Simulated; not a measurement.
**BN with two functionals, isotropic strain −5.06 %**

Base system: BN in the zinc blende structure (space group F-43m, No. 216; a = 3.6241 Å).

(Cell as relaxed with PBE.)

Levels (PAW, earlier PAW set): PBE (420 eV, no spin-orbit coupling); PBEsol (420 eV, scalar-relativistic without spin-orbit coupling).

Each level relaxes its own structure.

```csv
base,PBE,PBEsol
volume per atom,5.95 Å³,5.86 Å³
lattice parameter a,362.4 pm,360.5 pm
band gap,4.46 eV,4.29 eV
```

Modification: the cell is scaled by 0.9494 in all directions, atoms relaxed at fixed cell.

| quantity | PBE | PBEsol |
|---|---|---|
| energy relative to the base (free energy F) | +182 meV/atom | (withheld) |
| electron mass | 0.86 mₑ along k, 0.29 mₑ across (at X) | (withheld) |
| band gap | 4.61 eV | (withheld) |
| gap character | indirect, Γ → X | (withheld) |
| pressure | 76.80 GPa | (withheld) |

Problem. Given the PBE results, estimate those of PBEsol.

Solution. 
- energy relative to the base (free energy F), PBEsol: +186 meV/atom
- electron mass, PBEsol: 0.84 mₑ along k, 0.29 mₑ across (at X)
- band gap, PBEsol: 4.45 eV
- gap character, PBEsol: indirect, Γ → X
- pressure, PBEsol: 79.55 GPa

PBE's energy relative to the base lies 3.6 meV/atom below PBEsol's; PBE's band gap lies 0.168 eV above PBEsol's; PBE's pressure lies 2.75 GPa below PBEsol's; the two agree on the gap character. Neither level is exact; PBEsol is the comparison here, not a measurement.

Effective masses come from finite differences of ±0.01 Å⁻¹. Along k means along the line from Γ to the band edge. No phonon test of stability was made.
